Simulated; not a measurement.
Take Ge in the diamond structure (space group Fd-3m, No. 227; a = 5.7617 Å) as the base.

The values are results of PBE, spin-orbit coupling left out, not measurements.

Perturbation: an isotropic linear strain of −2.00 %; the atoms relax in the strained cell.

Estimate the effect on the valley order.

The valley order (the lowest conduction-band minima on the path, energy above the VBM, named in the base's zone) is Γ 0.08 eV; L along ⟨111⟩ 0.20 eV; a point along ⟨100⟩, about 0.9 Å⁻¹ from Γ 0.56 eV. The unstrained base has no gap in PBE (its bands touch at Γ), so the compression opens one. PBE puts the Γ valley too low: real unstrained Ge has a gap, with its lowest valley at L.

Estimate the effect on the energy relative to the base.

The energy goes up by 17 meV/atom.

The levels and masses belong to the bands next to the band gap. No phonon test of stability was made.
